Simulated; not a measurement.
Start of a relaxation of ZnO-ML on WSSe (WSSe trigonal-prismatic (1H); with Se of the lower layer towards O/Zn of the upper; ZnO-ML a predicted or substrate-bound sheet, here free; layers strained to one cell):

```yaml
crystal:
  lattice:
    - [3.22148, 0.00000, 0.00000]
    - [-1.61074, 2.78989, 0.00000]
    - [0.00000, 0.00000, 24.60000]
  atoms:
    - { symbol: S, position: [0.66667, 0.33333, 0.36585] }
    - { symbol: W, position: [0.33333, 0.66666, 0.42805] }
    - { symbol: Se, position: [0.66667, 0.33333, 0.49797] }
    - { symbol: Zn, position: [0.00000, 0.00000, 0.63415] }
    - { symbol: O, position: [0.66667, 0.33333, 0.63415] }
```

Computed with PBE (plane waves to 420 eV, PAW). Spin–orbit coupling is left out. Its k-point mesh 12×12×1, Fermi–Dirac width 0.01 eV. A dipole correction is on.

Without a dispersion term the force test is met over a range of spacings. Held fixed: the whole cell; free forces relaxed under 0.012 eV/Å.

Question: What does it relax into, and how much energy is released?

Answer: The energy falls by 0.050 eV, and the end has space group P3m1, which the start had and the run cannot lower; the largest move of an atom within the cell is 0.631 Å (O5).

```yaml
crystal:
  lattice:
    - [3.22148, 0.00000, 0.00000]
    - [-1.61074, 2.78989, 0.00000]
    - [0.00000, 0.00000, 24.60000]
  atoms:
    - { symbol: S, position: [0.66667, 0.33333, 0.34822] }
    - { symbol: W, position: [0.33333, 0.66667, 0.41115] }
    - { symbol: Se, position: [0.66667, 0.33333, 0.48125] }
    - { symbol: Zn, position: [0.00000, 0.00000, 0.65975] }
    - { symbol: O, position: [0.66667, 0.33333, 0.65980] }
```
